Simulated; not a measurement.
Start of a relaxation of (Ge)5/(MgSe)3 zinc blende (110) superlattice on MgSe (MgSe held in this type, which need not be the stable form):

```xyz
16
Lattice="4.2393 0.0000 0.0000 0.0000 5.9949 0.0000 0.0000 0.0000 16.2365" Properties=species:S:1:pos:R:3 pbc="T T T"
Ge     0.0000     0.0000     0.0000
Ge     2.1197     1.4987     0.0000
Ge     2.1197     2.9975     1.9755
Ge     0.0000     4.4962     1.9755
Ge     0.0000     0.0000     3.9510
Ge     2.1197     1.4987     3.9510
Ge     2.1197     2.9975     5.9265
Ge     0.0000     4.4962     5.9265
Ge     0.0000     0.0000     7.9021
Ge     2.1197     1.4987     7.9021
Mg     2.1197     2.9975     9.9496
Se     0.0000     4.4962     9.9496
Mg     0.0000     0.0000    12.0693
Se     2.1197     1.4987    12.0693
Mg     2.1197     2.9975    14.1889
Se     0.0000     4.4962    14.1889
```

These are PBE (plane waves to 420 eV, PAW) values and carry that method's errors. Scalar-relativistic, without spin–orbit coupling. Its k-point mesh 7×5×2, Fermi–Dirac width 0.01 eV.

Held fixed: cell quantities a, b, angles; free forces relaxed under 0.02 eV/Å.

Task: What does it relax into, and how much energy is released?

Result: The energy falls by 0.474 eV, and the end has space group Pmm2, which the start had and the run cannot lower.

```xyz
16
Lattice="4.2393 0.0000 0.0000 0.0000 5.9949 0.0000 0.0000 0.0000 16.5303" Properties=species:S:1:pos:R:3 pbc="T T T"
Ge     0.0000     0.0158     0.1662
Ge     2.1196     1.4194    -0.0748
Ge     2.1196     2.8169     2.0083
Ge     0.0000     4.2754     2.0176
Ge     0.0000    -0.1391     4.0225
Ge     2.1196     1.3249     4.0225
Ge     2.1196     2.8169     6.0367
Ge     0.0000     4.2754     6.0274
Ge     0.0000     0.0158     7.8789
Ge     2.1196     1.4194     8.1198
Mg     2.1196     3.1549    10.1223
Se     0.0000     4.7122    10.1239
Mg     0.0000     0.2557    12.2877
Se     2.1196     1.7387    12.2877
Mg     2.1196     3.1549    14.4530
Se     0.0000     4.7122    14.4514
```
